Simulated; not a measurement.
Start from Rb in the bcc (W type) structure (space group Im-3m, No. 229; a = 5.748 Å).

The other end (x = 1) is H in the bcc (W type) structure (space group Im-3m, No. 229): 2.93 Å³/atom, gap zero. This is a hypothetical monatomic metal, far higher in energy than the H₂ molecules that hydrogen really forms.

Calculations: plane-wave PAW DFT at the r2SCAN level (unnamed code 500 eV), no SOC.

Before the change:

```
Quantity           Result
---------------  --------
Volume per atom  94.98 Å³
Band gap             zero
```

One thing is altered: a fraction x = 0.25 of the Rb sites is given to H, ordered in a cell of 4 atoms (starting symmetry P4/mmm) and fully relaxed.

Tabulated Pauling electronegativity and covalent radius: Rb 0.82, 2.20 Å; H 2.20, 0.31 Å.

Starting cell:

```
Rb3H
1.0
    0.00000    -5.24064     0.00000
    0.00000     0.00000    -5.24064
   10.48128     0.00000     0.00000
Rb H
3 1
Direct
  0.00000   0.00000   0.00000
  0.50000   0.50000   0.75000
  0.00000   0.00000   0.50000
  0.50000   0.50000   0.25000
```

Question: What happens to the mixing energy, volume per atom and band gap?

Answer: The mixing energy is -0.32 eV/atom (to 0.01 eV only: unlike meshes or grids), counted from bcc Rb and the hypothetical bcc H, so it doesn't show stability against Rb and H₂ gas; the volume per atom drops by 42.76 Å³, from 94.98 Å³ to 52.22 Å³; the band gap remains zero. The relaxed cell is no longer close to bcc: a shrinks from 5.24 to 4.10 Å while c grows from 10.48 to 12.45 Å, so the volume is that of a strongly distorted layered structure, not of a bcc alloy.

Each x is one ordered arrangement in a small cell, which overstates ordering effects compared with a random alloy. Relaxations keep the symmetry of their start, so a distortion to a lower symmetry is not found.
